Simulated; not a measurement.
**MgSe: alloy series**

The parent structure is MgSe in the rock salt structure (space group Fm-3m, No. 225; a = 5.472 Å).

The other end (x = 1) is MgPt in the rock salt structure (space group Fm-3m, No. 225; a hypothetical phase, not in the database extracts checked): 18.25 Å³/atom, gap zero; this end may not be an ambient phase.

Pt replaces a fraction x of Se; each row is one arrangement (x, atoms in the cell, starting space group or random), fully relaxed.

Levels (PAW): r2SCAN (500 eV, spin-orbit coupling left out); HSE06 (420 eV, no spin-orbit coupling).

Band gaps by level, all at the geometries relaxed with r2SCAN:

```
case                            r2SCAN    HSE06
-----------------------------  -------  -------
base                           2.48 eV  2.66 eV
x(Pt) = 0.25, 8 atoms, P4/mmm  0.97 eV  0.88 eV
x(Pt) = 0.25, 8 atoms, I4/mmm  2.02 eV  2.04 eV
```

Single points use the geometry relaxed with r2SCAN. The hybrid gap comes from the SCF mesh plus the semilocal run's edge points and a few special points and is an upper bound. Each cell is one ordered arrangement of few atoms, which overstates ordering effects compared with a random alloy. With Pt present, leaving out spin-orbit coupling can change the band edges. Stability against distortions was not tested. The final runs are not spin-polarised.
